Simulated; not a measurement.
A self-consistent single point of CsCl (Fm-3m, 2 atoms in the cell) with the unnamed code

Computed with LDA (PW92), default PAW files made with PBE (plane waves; the unnamed code).

The input file:

Unnamed-code input:
```yaml
crystal:
  lattice:
    - [0.000000, 3.496030, 3.496030]
    - [3.496030, 0.000000, 3.496030]
    - [3.496030, 3.496030, 0.000000]
  atoms:
    - { symbol: Cs, position_ang: [0.000000, 0.000000, 0.000000] }
    - { symbol: Cl, position_ang: [3.496030, 3.496030, 3.496030] }
basis:
  ecutwfc: 30.9 Ry
kpoints:
  mp_grid:
    grid: [6, 6, 6]
hamiltonian:
  xc: lda
  pseudopotentials:
    kind: paw
scf:
  occupations:
    method: fixed
output:
  forces: true
  eigenvalues: true
  stress: true
```

The program printed (abridged):

```
WARN dft: RAYON_NUM_THREADS=1 ignored (pool sized by the plan → 1); use --threads N
Pseudopotentials: kind: paw
Pseudopotential: Cs, paw, valence charge 9
Pseudopotential: Cl, paw, valence charge 7
Crystal: 2 atoms, lattice volume = 85.459 Å³
Basis set: ecut = 420.4159175005146 eV, 1687 PW (Γ)
Bands: 12, of which v1, the nominal top of the filled ones, is band 8 counted from 1 (7 counted from 0)
Symmetry: 48 space group operations
Space group: Fm-3m (ITA 225), of the structure as read, at distance tolerance 4.4e-5 Å
k-points: 16 of 216
PAW frozen core: Cs, regenerated for the run's functional, and the local potential with it
PAW frozen core: Cl, regenerated for the run's functional, and the local potential with it
Initial density: superposition of atomic densities (neutral atoms: chi_scale 0, normalization atom), corrected by the library's trained network
Initial wavefunctions: pseudopotential atomic-orbital guess
Eigensolver: davidson
Functional: x = slater, c = lda
SCF iter   1: F=—  HF=-6552.879228 eV  |F-HF|=—  |Δ(HF+E_count)|=         —  Δρ=4.63e-3  dr2=2.35e-2  ethr=1.77e-3  ⟨swp⟩=5.1  Hψ=1048  notcnv=0  defer=29
all-band conjugate gradients solve this SCF's bands
preconditioner: auto → none
SCF iter   2: F=—  HF=-6552.872179 eV  |F-HF|=—  |Δ(HF+E_count)|=   7.05e-3  Δρ=2.23e-3  dr2=2.44e-3  ethr=1.47e-4  ⟨swp⟩=2.1  Hψ=405  notcnv=0  defer=30
SCF iter   3: F=—  HF=-6552.871532 eV  |F-HF|=—  |Δ(HF+E_count)|=   6.47e-4  Δρ=8.95e-4  dr2=4.53e-4  ethr=1.53e-5  ⟨swp⟩=2.0  Hψ=301  notcnv=0  defer=30
SCF iter   4: F=—  HF=-6552.871418 eV  |F-HF|=—  |Δ(HF+E_count)|=   1.14e-4  Δρ=1.33e-4  dr2=8.43e-6  ethr=2.83e-6  ⟨swp⟩=1.2  Hψ=207  notcnv=0  defer=15
SCF iter   5: F=—  HF=-6552.871418 eV  |F-HF|=—  |Δ(HF+E_count)|=   2.05e-7  Δρ=1.46e-5  dr2=9.08e-8  ethr=5.27e-8  ⟨swp⟩=2.3  Hψ=308  notcnv=0  defer=2
SCF iter   6: F=-6552.871418 eV  HF=-6552.871418 eV  |F-HF|=4.72e-9  |Δ(HF+E_count)|=   1.20e-8  Δρ=2.12e-6  dr2=6.50e-9  ethr=5.68e-10  ⟨swp⟩=5.0  Hψ=1069  notcnv=0
SCF 1 converged in 6 iterations: F = -6552.871418 eV  dr2 = 6.50e-9
SCF converged after 6 iterations
Free energy (F): -6552.871418 eV
Harris-Foulkes:  -6552.871418 eV  (|F-HF|=4.72e-9)
Internal energy: -6552.871418 eV  (E = F + TS)
E sigma→0 (E₀):  -6552.871418 eV
Fermi energy:    0.906289 eV
--- Per-component energies (eV) ---
  E_band       = -82.867555
  E_kinetic    = 303.572853
  E_local      = -535.352266  (includes V_loc(G=0)·N_el)
  E_nonlocal   = 62.711058
  E_hartree    = 178.018645
  E_xc         = -279.033106
  E_vxc        = -248.481083  (∫ρ·V_xc dr)
  E_paw        = -5528.120848  (= ΣΔE_a)
  E_vpaw       = -21.356711  (= ΣTr[D̂ρ^β])
  E_aug_tail   = 0.000098  (compensation charges beyond the density's cutoff)
  E_ewald      = -755.128901
  E_core_change = 0.461048  (= ΣΔE_core)
  E_smearing   = -0.000000  (= −TS)
  E_closure    = 0.000000  (closes the sum)
  Σ components = -6552.871418   (vs F -6552.871418, Δ=0.00e0)
--- Forces (eV/Å), atoms counted from 1 ---
  atom   1  Cs    -0.00000000    -0.00000000     0.00000000
  atom   2  Cl     0.00000000    -0.00000000     0.00000000
  max |Σ_I F_I| component: 1.10e-29 eV/Å
--- Stress (GPa, compression-positive) ---
       -1.611013       0.000000       0.000000
       -0.000000      -1.611013       0.000000
        0.000000       0.000000      -1.611013
  P = ⅓ Tr σ = -1.6110 GPa (-16.110 kbar)
  The stress holds the Pulay correction. Without it, at fixed plane waves, as pw.x and ABINIT print it: P = -1.6119 GPa
--- Band table (eV; the first three rows and the last of 16) ---
  k-point 0: bands = ["-18.0405", "-10.9107", "-4.6853", "-4.6853", "-4.6853", "0.8822", "0.8822", "0.8822", "5.4106", "7.7134", "7.7134", "7.7134"]
  k-point 1: bands = ["-18.0316", "-10.9263", "-4.7171", "-4.6888", "-4.6888", "0.6773", "0.7855", "0.7855", "6.0028", "7.5632", "8.0181", "8.0181"]
  k-point 2: bands = ["-18.0137", "-10.9575", "-4.7804", "-4.6955", "-4.6955", "0.3427", "0.6041", "0.6041", "7.2129", "7.6927", "8.8316", "8.8316"]
  k-point 15: bands = ["-17.9954", "-10.9289", "-5.0726", "-4.9357", "-4.7542", "0.5804", "0.8822", "0.8851", "6.7592", "8.3592", "8.5711", "10.0049"]
```

The run converged in 6 iterations.

The starting cell comes from a database of computed structures (which also holds hypothetical and non-ambient phases and stackings), without a prior relaxation at this level. Its lattice was rescaled by up to half a per cent. The unnamed code's pressure includes its estimate of the finite-basis (Pulay) stress.
